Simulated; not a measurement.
The reference is Os in the hcp (Mg type) structure (space group P6_3/mmc, No. 194; relaxed with 0.1 eV smearing).

```
Os
1.0
    2.75433     0.00000     0.00000
   -1.37717     2.38532     0.00000
    0.00000     0.00000     4.34739
Os
2
Cartesian
  1.37717   0.79511   3.26054
  0.00000   1.59021   1.08685
```

Cartesian axes are those of the cell as printed.

All numbers come from PBE (PAW; 420 eV plane waves; no spin-orbit coupling).

The change: a pure shear with ε_xz = ε_zx = 0.0114; the atoms relax in the strained cell.

Problem. Predict the stress tensor and what it implies for the stiffness.

Solution. Stress of the strained cell less that of the base (GPa, compression positive):
```
    0.1     0.0    -5.8
    0.0     0.1     0.0
   -5.8     0.0     0.4
```

Then −Δσ/γ with γ = 2ε = 0.0228 gives relaxed-ion elastic constants: C55 ≈ 254 GPa.

As a check, the harmonic strain energy −½ V₀ Δσ:ε is 5.9 meV/atom; the computed energy rise is 5.9 meV/atom.

Whether these cells are dynamically stable was not tested. The final runs are not spin-polarised.
